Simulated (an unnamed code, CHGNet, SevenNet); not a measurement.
## Volume per atom of MgSnN₂ (Pna2₁, No. 33, 16 atoms in the cell; start mp-1029791) at several levels of theory

No measured value is used here.

```json
[
 {"level (code)": "CHGNet 0.3.0", "value (Å³/atom)": "14.29"},
 {"level (code)": "SevenNet-0", "value (Å³/atom)": "14.41"},
 {"level (code)": "PBE (unnamed code)", "value (Å³/atom)": "…"},
 {"level (code)": "PBEsol (unnamed code)", "value (Å³/atom)": "13.93"},
 {"level (code)": "r²SCAN (unnamed code)", "value (Å³/atom)": "13.92"}
]
```

Task: Fill in the missing entries.

Result: 
- PBE (unnamed code), value (Å³/atom): 14.32

CHGNet 0.3.0, SevenNet-0, PBE, PBEsol, r²SCAN: the relaxation could not lower the start's symmetry, so the cell can be a saddle point above a distorted one. The unnamed code's density-functional and Hartree–Fock values are scalar-relativistic unless marked +SOC, with PAW data made under PBE.

Machine-learned potentials (CHGNet 0.3.0, SevenNet-0) are trained on DFT data: a solid inside that data is no test of them.

A start named mp-… is a Materials Project structure, which need not be a measured phase.
